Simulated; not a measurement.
## LiNbO3: response to strain

The reference is LiNbO3 (space group R3c, No. 161; a = 5.1368 Å, c = 13.8871 Å (hexagonal axes)).

Strains are applied to the cell and any free atomic positions relax.

Computed with r2SCAN (PAW; 500 eV plane waves; no spin-orbit coupling), earlier PAW set.

Notes on the quantities. energy relative to the base: free energy F; band gap: an upper bound: an edge found on the path is not a true extremum; the base alone; pressure: mean of the normal stresses, compression positive.

```json
[
 {"variant": "base", "shortest interatomic distance": "1.878 Å", "energy relative to the base": "0 meV/atom", "largest internal atomic displacement": "–", "band gap": "4.01 eV", "pressure": "0.00 GPa"},
 {"variant": "isotropic strain −3.45 %", "shortest interatomic distance": "1.866 Å", "energy relative to the base": "(withheld)", "largest internal atomic displacement": "(withheld)", "band gap": "4.13 eV", "pressure": "(withheld)"},
 {"variant": "isotropic strain −3.37 %", "shortest interatomic distance": "1.867 Å", "energy relative to the base": "+45 meV/atom", "largest internal atomic displacement": "0.093 Å", "band gap": "4.13 eV", "pressure": "15.25 GPa"},
 {"variant": "isotropic strain +3.08 %", "shortest interatomic distance": "1.876 Å", "energy relative to the base": "+28 meV/atom", "largest internal atomic displacement": "0.102 Å", "band gap": "3.97 eV", "pressure": "-7.89 GPa"}
]
```

**Question.** Fill in the withheld entries from the trend.

**Answer.** 
- isotropic strain −3.45 %, energy relative to the base: +47 meV/atom
- isotropic strain −3.45 %, largest internal atomic displacement: 0.095 Å
- isotropic strain −3.45 %, pressure: 15.69 GPa

No phonon test of stability was made.
